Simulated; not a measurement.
Starting structure for the (0001) surface of wurtzite AlN, Al-terminated, 2x2 Al vacancy (bottom of the slab: 3 H on 4 bottom sites).

```
CELL_PARAMETERS angstrom
      6.26051     0.00000     0.00000
     -3.13025     5.42176     0.00000
      0.00000     0.00000    28.00000
ATOMIC_POSITIONS crystal
  N  0.33333 0.16667 0.32945
  N  0.83333 0.16667 0.32945
  N  0.33333 0.66667 0.32945
  N  0.83333 0.66667 0.32945
  Al 0.16667 0.33333 0.35068
  Al 0.66667 0.33333 0.35068
  Al 0.16667 0.83333 0.35068
  Al 0.66667 0.83333 0.35068
  N  0.16667 0.33333 0.41906
  N  0.66667 0.33333 0.41906
  N  0.16667 0.83333 0.41906
  N  0.66667 0.83333 0.41906
  Al 0.33333 0.16667 0.44029
  Al 0.83333 0.16667 0.44029
  Al 0.33333 0.66667 0.44029
  Al 0.83333 0.66667 0.44029
  N  0.33333 0.16667 0.50867
  N  0.83333 0.16667 0.50867
  N  0.33333 0.66667 0.50867
  N  0.83333 0.66667 0.50867
  Al 0.16667 0.33333 0.52990
  Al 0.66667 0.33333 0.52990
  Al 0.16667 0.83333 0.52990
  Al 0.66667 0.83333 0.52990
  N  0.16667 0.33333 0.59828
  N  0.66667 0.33333 0.59828
  N  0.16667 0.83333 0.59828
  N  0.66667 0.83333 0.59828
  Al 0.33333 0.16667 0.61951
  Al 0.83333 0.16667 0.61951
  Al 0.33333 0.66667 0.61951
  Al 0.83333 0.66667 0.61951
  N  0.33333 0.16667 0.68789
  N  0.83333 0.16667 0.68789
  N  0.33333 0.66667 0.68789
  N  0.83333 0.66667 0.68789
  Al 0.66667 0.33333 0.70912
  Al 0.16667 0.83333 0.70912
  Al 0.66667 0.83333 0.70912
  H  0.33333 0.16667 0.29088
  H  0.83333 0.16667 0.29088
  H  0.33333 0.66667 0.29088
```

The numbers are results of PBE (plane waves to 420 eV, PAW), not measurements.

Model: 42-atom slab, 11.7 Å thick at the start with caps and adatoms (thin: gaps and levels are the slab's own), 4x4x1 mesh, Fermi-Dirac 0.025 eV, dipole correction, 8 atoms held, the rest relaxed; symmetry of the start imposed; no spin, no spin-orbit, no U. Held atoms (counted from 1): 9, 10, 11, 12, 13, 14, 15, 16.

Problem. Which atoms move most when this structure relaxes, how far, and what energy is gained?

Solution. the energy falls by 2.64 eV. It is one candidate, not shown to be the stable structure of the face. Moves over a fifth of the largest (Å, atoms counted from 1):

```json
[
 {"atom": "Al37", "Δx": "0.00", "Δy": "-0.05", "Δz": "-0.36"},
 {"atom": "Al38", "Δx": "0.04", "Δy": "0.03", "Δz": "-0.36"},
 {"atom": "Al39", "Δx": "-0.04", "Δy": "0.03", "Δz": "-0.36"},
 {"atom": "Al6", "Δx": "0.00", "Δy": "0.08", "Δz": "0.00"},
 {"atom": "Al7", "Δx": "-0.07", "Δy": "-0.04", "Δz": "0.00"},
 {"atom": "Al8", "Δx": "0.07", "Δy": "-0.04", "Δz": "0.00"},
 {"atom": "H40", "Δx": "-0.01", "Δy": "0.01", "Δz": "0.08"},
 {"atom": "H41", "Δx": "0.01", "Δy": "0.01", "Δz": "0.08"},
 {"atom": "H42", "Δx": "0.00", "Δy": "-0.01", "Δz": "0.08"},
 {"atom": "Al29", "Δx": "-0.04", "Δy": "0.02", "Δz": "0.06"},
 {"atom": "Al30", "Δx": "0.04", "Δy": "0.02", "Δz": "0.06"},
 {"atom": "Al31", "Δx": "0.00", "Δy": "-0.04", "Δz": "0.06"}
]
```

Path of the relaxation:

```
step  E − E_final (eV)
----  ----------------
1                2.637
2                0.642
3                0.103
4                0.010
5                0.002
6                0.000
7                0.000
```
